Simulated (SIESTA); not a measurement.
```yaml
crystal:
  lattice:
    - [7.09910, 0.00000, 0.00000]
    - [-3.54955, 6.14800, 0.00000]
    - [0.00000, 0.00000, 17.47149]
  atoms:
    - { symbol: Te, position: [0.16667, 0.83333, 0.89786] }
    - { symbol: Te, position: [0.66667, 0.33333, 0.89786] }
    - { symbol: Te, position: [0.66667, 0.83333, 0.89786] }
    - { symbol: Te, position: [0.16667, 0.33333, 0.10214] }
    - { symbol: Te, position: [0.16667, 0.83333, 0.10214] }
    - { symbol: Te, position: [0.66667, 0.33333, 0.10214] }
    - { symbol: Te, position: [0.66667, 0.83333, 0.10214] }
    - { symbol: Mo, position: [0.00000, 0.00000, 0.00000] }
    - { symbol: Mo, position: [0.00000, 0.50000, 0.00000] }
    - { symbol: Mo, position: [0.50000, 0.00000, 0.00000] }
    - { symbol: Mo, position: [0.50000, 0.50000, 0.00000] }
```

Method of the run: LDA PW92, numerical atomic orbitals DZP, PseudoDojo LDA standard norm-conserving potentials (rewritten from UPF to PSML) (SIESTA 5.4.2).

The set-up and first iterations of a SIESTA log for an unrelaxed Te vacancy in a single layer of MoTe2 (2 x 2 x 1 supercell, 11 atoms in the cell):

```
reinit: Reading from file input.fdf

reinit: System Name: Te7Mo4
reinit: System Label: Te2Mo

coor:   Atomic-coordinates input format  =     Fractional

siesta: Atomic coordinates (Bohr) and species
siesta:     -3.35385   9.68170  29.64404  1        1
siesta:      6.70766   3.87269  29.64404  1        2
siesta:      3.35382   9.68170  29.64404  1        3
siesta:     -0.00001   3.87269   3.37229  1        4
siesta:     -3.35385   9.68170   3.37229  1        5
siesta:      6.70766   3.87269   3.37229  1        6
siesta:      3.35382   9.68170   3.37229  1        7
siesta:      0.00000   0.00000   0.00000  2        8
siesta:     -3.35384   5.80902   0.00000  2        9
siesta:      6.70768   0.00000   0.00000  2       10
siesta:      3.35384   5.80902   0.00000  2       11

siesta: System type = bulk

initatomlists: Number of atoms, orbitals, and projectors:     11   202   303

   [... lines left out ...]
diag: Use parallel 2D distribution                  =   F
diag: Parallel block-size                           = 64
diag: Parallel distribution                         =     1 x     1
diag: Used triangular part                          = Lower
diag: Absolute tolerance                            =  0.100E-15
diag: Orthogonalization factor                      =  0.100E-05
diag: Memory factor                                 =  1.0000

superc: Internal auxiliary supercell:     3 x     5 x     3  =      45
superc: Number of atoms, orbitals, and projectors:    495   9090  13635

                        Single-point calculation

superc: Internal auxiliary supercell:     3 x     5 x     3  =      45
superc: Number of atoms, orbitals, and projectors:    495   9090  13635

outcell: Unit cell vectors (Ang):
        7.099098    0.000000    0.000000
       -3.549550    6.148000    0.000000
        0.000000    0.000000   17.471488

outcell: Cell vector modules (Ang)   :    7.099098    7.099099   17.471488
outcell: Cell angles (23,13,12) (deg):     90.0000     90.0000    120.0000
outcell: Cell volume (Ang**3)        :    762.5475
new_DM -- step:     1
Initializing Density Matrix...

Attempting to read DM from file... Failed...
DM filled with atomic data:

InitMesh: MESH = 72 x 72 x 192 = 995328
InitMesh: Mesh cutoff (required, used) =   300.000   333.768 Ry

stepf: Fermi-Dirac step function
        iscf     Eharris(eV)        E_KS(eV)     FreeEng(eV)     dDmax    Ef(eV) dHmax(eV)
   scf:    1   -27428.720491   -27519.022302   -27519.022302  0.712552 -2.241926 24.093017
   scf:    2   -27417.095822   -27530.000162   -27530.024667  0.593376 -5.303183 17.255059
   scf:    3   -27557.446714   -27561.186165   -27561.186270  0.284911 -3.819999  3.468373
   scf:    4   -27562.264951   -27562.090162   -27562.090528  0.083165 -3.963407  2.363050
   scf:    5   -27561.789730   -27562.258123   -27562.261905  0.065370 -3.995075  2.598992
```

Q: Will this run converge, and how will it end?

A: The run ended unconverged after 150 iterations. It gives no final result for the task that was set. The log goes on:

```
   [... 141 lines left out ...]
   scf:  147   -27562.537882   -27562.537884   -27562.541764  0.000135 -3.994534  0.003777
   scf:  148   -27562.537884   -27562.537885   -27562.541764  0.000110 -3.994488  0.002405
   scf:  149   -27562.537883   -27562.537884   -27562.541764  0.000097 -3.994544  0.002236
   scf:  150   -27562.537883   -27562.537884   -27562.541764  0.000094 -3.994495  0.003352
SCF_NOT_CONV: SCF did not converge in maximum number of steps (required).
SCF_NOT_CONV: SCF did not converge in maximum number of steps (required).
Geom step, scf iteration, dDmax, dHmax:    0   150      0.000094     0.000246
Geom step, scf iteration, dDmax, dHmax:    0   150      0.000094     0.000246

ABNORMAL_TERMINATION
ABNORMAL_TERMINATION
Stopping Program from Node:    0
Stopping Program from Node:    0
```

The starting cell comes from a database of computed structures (which also holds hypothetical and non-ambient phases and stackings), without a prior relaxation at this level. Its lattice was rescaled by up to half a per cent. Values carry the incompleteness of an atom-centred basis.

The run was DFT, LDA PW92, numerical atomic orbitals DZP, PseudoDojo LDA standard norm-conserving potentials (rewritten from UPF to PSML). Main settings of its input:

```
setting                                  value
---------------------  -----------------------
XC.functional                              LDA
XC.authors                                PW92
potentials             PseudoDojo LDA standard
PAO.BasisSize                              DZP
PAO.EnergyShift                        0.01 Ry
MeshCutoff                              300 Ry
kgrid.MonkhorstPack                      4 4 2
OccupationFunction                          FD
ElectronicTemperature                   20 meV
MaxSCFIterations                           150
SCF.Mixer.Method                       Broyden
SCF.DM.Tolerance                       1.0E-05
SCF.Mixer.Weight                          0.25
```
